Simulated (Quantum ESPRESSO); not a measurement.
The steps of a band-structure calculation for the (001) slab of Sn (cut from a parent of space group no. 141; 12 atoms in the cell) with Quantum ESPRESSO.

Method of the run: revPBE, GBRV 1.5 ultrasoft (PBE) pseudopotentials (plane waves; Quantum ESPRESSO).

Step 1 (scf):

```fortran
&control
 calculation = 'scf',
 prefix = 'pwscf',
 outdir = './work',
 pseudo_dir = './',
 tprnfor = .true.,
 tefield = .true.,
 dipfield = .true.,
/
&system
 ibrav = 8,
 celldm(1) = 10.8532054701,
 celldm(2) = 1.000000000000,
 celldm(3) = 3.620969172783,
 nat = 12,
 ntyp = 1,
 ecutwfc = 40,
 ecutrho = 200,
 occupations = 'smearing',
 smearing = 'gaussian',
 degauss = 0.0099958,
 nbnd = 90,
 input_dft = 'revpbe',
 edir = 3,
 emaxpos = 0.970,
 eopreg = 0.05,
 eamp = 0.0,
/
&electrons
 conv_thr = 1e-10,
 mixing_beta = 0.4,
/
ATOMIC_SPECIES
Sn   118.7100  sn_pbe_v1.4.uspp.F.UPF
ATOMIC_POSITIONS crystal
Sn    0.0000000000    0.5000000000    0.2885140000
Sn    0.0000000000    0.0000000000    0.4038720000
Sn    0.5000000000    0.0000000000    0.3654180000
Sn    0.5000000000    0.5000000000    0.3269680000
Sn    0.0000000000    0.5000000000    0.4423210000
Sn    0.0000000000    0.0000000000    0.5576790000
Sn    0.5000000000    0.0000000000    0.5192250000
Sn    0.5000000000    0.5000000000    0.4807750000
Sn    0.0000000000    0.5000000000    0.5961280000
Sn    0.0000000000    0.0000000000    0.7114860000
Sn    0.5000000000    0.0000000000    0.6730320000
Sn    0.5000000000    0.5000000000    0.6345820000
K_POINTS automatic
3 3 1  0 0 0
```

Step 2 (bands):

```fortran
&control
 calculation = 'bands',
 prefix = 'pwscf',
 outdir = './work',
 pseudo_dir = './',
 verbosity = 'high',
 tefield = .true.,
 dipfield = .true.,
/
&system
 ibrav = 8,
 celldm(1) = 10.8532054701,
 celldm(2) = 1.000000000000,
 celldm(3) = 3.620969172783,
 nat = 12,
 ntyp = 1,
 ecutwfc = 40,
 ecutrho = 200,
 occupations = 'smearing',
 smearing = 'gaussian',
 degauss = 0.0099958,
 nbnd = 96,
 input_dft = 'revpbe',
 edir = 3,
 emaxpos = 0.970,
 eopreg = 0.05,
 eamp = 0.0,
/
&electrons
 conv_thr = 1e-10,
 startingwfc = 'random',
 diago_thr_init = 1.0d-6,
 diagonalization = 'cg',
/
ATOMIC_SPECIES
Sn   118.7100  sn_pbe_v1.4.uspp.F.UPF
ATOMIC_POSITIONS crystal
Sn    0.0000000000    0.5000000000    0.2885140000
Sn    0.0000000000    0.0000000000    0.4038720000
Sn    0.5000000000    0.0000000000    0.3654180000
Sn    0.5000000000    0.5000000000    0.3269680000
Sn    0.0000000000    0.5000000000    0.4423210000
Sn    0.0000000000    0.0000000000    0.5576790000
Sn    0.5000000000    0.0000000000    0.5192250000
Sn    0.5000000000    0.5000000000    0.4807750000
Sn    0.0000000000    0.5000000000    0.5961280000
Sn    0.0000000000    0.0000000000    0.7114860000
Sn    0.5000000000    0.0000000000    0.6730320000
Sn    0.5000000000    0.5000000000    0.6345820000
K_POINTS crystal_b
4
  0.50000000   0.50000000   0.00000000   8  ! M
  0.00000000   0.00000000   0.00000000   5  ! G
  0.00000000   0.50000000   0.00000000   5  ! X
  0.50000000   0.50000000   0.00000000   1  ! M
```

Step 3 (bands.x):

```fortran
&bands
 prefix = 'pwscf',
 outdir = './work',
 filband = 'bands.dat',
 lsym = .false.,
/
```

Output of bands (abridged):

```
     Presently no symmetry can be used with electric field

     Atomic positions and unit cell read from directory:
     ./work/pwscf.save/
     G-vector sticks info
     --------------------
     sticks:   dense  smooth     PW     G-vecs:    dense   smooth      PW
     Sum        1885    1489    421               221173   158031   23897

     bravais-lattice index     =            8
     lattice parameter (alat)  =      10.8532  a.u.
   [... lines left out ...]
     unit-cell volume          =    4629.1249 (a.u.)^3
   [... lines left out ...]
    -4.6919  -4.6918  -4.4930  -4.4930  -3.5406  -3.5405  -3.2608  -3.2607
     0.4191   0.4191   0.5134   0.5135   2.4554   2.4554   2.4830   2.4830
     3.8473   3.8474   4.0085   4.0086   4.1656   4.1657   5.2721   5.2724
     5.4095   5.4099   5.8708   5.8715   5.9135   5.9136   5.9972   6.0006

          k = 0.4375 0.4375 0.0000 ( 19832 PWs)   bands (ev):

   -18.5524 -18.5487 -18.5399 -18.5364 -18.5298 -18.5262 -18.5151 -18.5072
   -18.5017 -18.4972 -18.4944 -18.4924 -18.4851 -18.4844 -18.4832 -18.4789
   -18.4783 -18.4782 -18.4716 -18.4617 -18.4434 -18.4433 -18.4255 -18.4221
   -18.3925 -18.3878 -18.3796 -18.3787 -18.3684 -18.3590 -18.3581 -18.3452
   -18.3229 -18.3225 -18.3073 -18.3045 -18.2904 -18.2831 -18.2824 -18.2807
   -18.2720 -18.2716 -18.2643 -18.2531 -18.2519 -18.2465 -18.2431 -18.2427
   -18.2217 -18.2207 -18.1772 -18.1763 -18.1537 -18.1523 -18.1402 -18.1333
   -18.1326 -18.1310 -18.1152 -18.1001  -6.0477  -5.4932  -5.4543  -5.1101
    -4.9045  -4.6251  -4.4803  -4.0540  -3.8535  -3.5157  -3.1237  -3.0013
     0.1400   0.2975   0.7507   0.8123   2.1005   2.2739   2.6653   2.8615
     3.2476   3.3960   3.5973   3.9204   4.0181   4.5778   4.8427   5.1314
     5.1676   5.4944   5.6123   5.7017   5.8210   5.9174   5.9359   6.0983

   [... 17 blocks of this kind left out ...]
```

Output of bands.x (abridged):

```
     Reading xml data from directory:

     ./work/pwscf.save/

     G-vector sticks info
     --------------------
     sticks:   dense  smooth     PW     G-vecs:    dense   smooth      PW
     Sum        1885    1489    421               221173   158031   23897

     negative rho (up, down):  3.602E-05 0.000E+00

     Adding external electric field

     Computed dipole along edir(3) :
        Dipole               -0.0000 Ry au,         -0.0001 Debye
        Dipole field         -0.0000 Ry au,

        Potential amp.        0.0000 Ry
        Total length         37.3342 bohr

     Reading collected, re-writing distributed wavefunctions
     high-symmetry point:  0.5000 0.5000 0.0000   x coordinate   0.0000
     high-symmetry point:  0.0000 0.0000 0.0000   x coordinate   0.7071
     high-symmetry point:  0.0000 0.5000 0.0000   x coordinate   1.2071
     high-symmetry point:  0.5000 0.5000 0.0000   x coordinate   1.7071

     Plottable bands (eV) written to file bands.dat.gnu
     Bands written to file bands.dat

   JOB DONE.
```

The starting cell comes from a database of computed structures (which also holds hypothetical and non-ambient phases and stackings), without a prior relaxation at this level. The slab is cut from that crystal, and its faces are unrelaxed. Its lattice was rescaled in the plane by a random factor within 2.5 % of one.
